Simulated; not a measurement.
Start of a relaxation of ZrS2 on ZrS2 on ZrS2 on ZrS2 (ZrS2 octahedral (1T); facing atoms over hollows or bridges):

```yaml
crystal:
  lattice:
    - [3.64892, 0.00000, 0.00000]
    - [-1.82446, 3.16006, 0.00000]
    - [0.00000, 0.00000, 38.90000]
  atoms:
    - { symbol: S, position: [0.66667, 0.33333, 0.23136] }
    - { symbol: Zr, position: [0.00000, 0.00000, 0.26864] }
    - { symbol: S, position: [0.33333, 0.66667, 0.30591] }
    - { symbol: S, position: [0.66667, 0.33333, 0.38560] }
    - { symbol: Zr, position: [0.33333, 0.66667, 0.42288] }
    - { symbol: S, position: [0.00000, 0.00000, 0.46015] }
    - { symbol: S, position: [0.66667, 0.33333, 0.53985] }
    - { symbol: Zr, position: [0.00000, 0.00000, 0.57712] }
    - { symbol: S, position: [0.33333, 0.66667, 0.61440] }
    - { symbol: S, position: [0.66667, 0.33333, 0.69409] }
    - { symbol: Zr, position: [0.33333, 0.66667, 0.73136] }
    - { symbol: S, position: [0.00000, 0.00000, 0.76864] }
```

Method: PBE+D3(BJ) (plane waves to 420 eV, PAW). No spin–orbit coupling. Its k-point mesh 9×9×1, Fermi–Dirac width 0.01 eV. A dipole correction is on.

Held fixed: the whole cell; free forces relaxed under 0.012 eV/Å.

Question: What does it relax into, and how much energy is released?

Answer: The energy falls by 0.029 eV, and the end has space group P3m1, which the start had and the run cannot lower; the largest move of an atom within the cell is 0.317 Å (S10).

```yaml
crystal:
  lattice:
    - [3.64892, 0.00000, 0.00000]
    - [-1.82446, 3.16006, 0.00000]
    - [0.00000, 0.00000, 38.90000]
  atoms:
    - { symbol: S, position: [0.66667, 0.33333, 0.23920] }
    - { symbol: Zr, position: [0.00000, 0.00000, 0.27669] }
    - { symbol: S, position: [0.33333, 0.66667, 0.31407] }
    - { symbol: S, position: [0.66667, 0.33333, 0.38831] }
    - { symbol: Zr, position: [0.33333, 0.66667, 0.42566] }
    - { symbol: S, position: [0.00000, 0.00000, 0.46300] }
    - { symbol: S, position: [0.66667, 0.33333, 0.53701] }
    - { symbol: Zr, position: [0.00000, 0.00000, 0.57435] }
    - { symbol: S, position: [0.33333, 0.66667, 0.61171] }
    - { symbol: S, position: [0.66667, 0.33333, 0.68593] }
    - { symbol: Zr, position: [0.33333, 0.66667, 0.72330] }
    - { symbol: S, position: [0.00000, 0.00000, 0.76077] }
```
